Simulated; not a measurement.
**Effect of uniaxial stress, 0.5 GPa compression along z on CdTe**

Consider CdTe in the rock salt structure (space group Fm-3m, No. 225; a = 6.0237 Å; a model cell; relaxed with 0.1 eV smearing). Axes: x, y, z lie along the cube axes.

Modification: uniaxial stress, 0.5 GPa compression along z, with the cell and atoms free to relax against it.

Calculations: PBE-D3(BJ), no SOC. Settings: 17×17×17 k-points, 0.1 eV Fermi–Dirac smearing.

```csv
quantity,base,changed,shift
volume per atom,27.32 Å³,27.24 Å³,-0.08 Å³
space group,Fm-3m (No. 225),I4/mmm (No. 139),–
shortest interatomic distance,3.012 Å,2.996 Å,-0.016 Å
energy relative to the base (free energy F),0 meV/atom,+0.2 meV/atom,+0.2 meV/atom
band gap,zero,zero,–
"strain response (xx, yy, zz)",–,"(+0.12, +0.12, −0.53) %",–
```

Beyond what the load breaks, stability against distortions was not tested. The base started in Pnma and relaxed to Fm-3m at this level. All final runs are without spin polarisation. This is not the structure that CdTe has at room temperature and ambient pressure.
